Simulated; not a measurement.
End structure of SiH3 on the 1x1 (110) surface of zinc-blende InP (cut with top plane In + P), one in a 2x1 cell, started at the site 'hollow In-In-P-P':

Host crystal: zinc-blende InP, with a band gap (PBE, scalar-relativistic without spin-orbit coupling).

```xyz
24
Lattice="8.4287 0.0000 0.0000 0.0000 5.9600 0.0000 0.0000 0.0000 27.5000" Properties=species:S:1:pos:R:3 pbc="T T T"
In     2.1072     3.2797     9.9715
In     6.3215     3.2797     9.9715
P      0.0000     4.5328     9.3145
P      4.2144     4.5328     9.3145
In     0.0000    -0.1360    11.5677
In     4.2144    -0.1360    11.5677
P      2.1072     1.3599    11.6470
P      6.3215     1.3599    11.6470
In     2.0993     2.8665    13.7512
In     6.3350     2.8501    13.7798
P     -0.0031     4.3741    13.7468
P      4.2210     4.3662    13.7392
In    -0.0664    -0.1997    15.9355
In     4.2563    -0.0734    15.8261
P      2.0697     1.3239    15.8365
P      6.3439     1.4059    15.9190
In     1.9511     3.2056    17.5159
In     6.5437     2.8513    18.1096
P      0.0317     4.6060    18.2631
P      4.2562     4.2685    17.8880
Si     3.9377    -0.3168    19.6441
H      5.2398     0.3183    20.0193
H      2.9699     0.7760    19.2950
H      3.3957    -1.0714    20.8168
```

Set-up: 24 atoms, 8.9 Å thick at the start under the adsorbate (thin: gaps and levels are the slab's own); mesh 3x4x1; 0.01 eV smearing; dipole correction on; 8 atoms held, the rest relaxed; no symmetry held; spin-polarised, ending with about 0.8 μB a cell, a value that depends on the mesh; orders that need a larger cell were not tried, no spin-orbit, no U, no dispersion correction. The slab shows no gap over 0.04 eV on its mesh. At the end it is bonded to P. In PBE it is, or lies within 0.03 eV of, the lowest of the starts that converged.

A negative adsorption energy means that the adsorbate is more stable on the surface than in its reference.

Question: What is the computed adsorption energy against SiH4(g) − ½ H2(g) (PBE)?

Answer: 0.051 eV

Question: Estimate the work function of the top face that PBE returns for this input.

Answer: 4.07 eV

Question: What is the computed change of the step from the bottom to the top vacuum level, against the clean slab (PBE)?

Answer: -0.37 eV
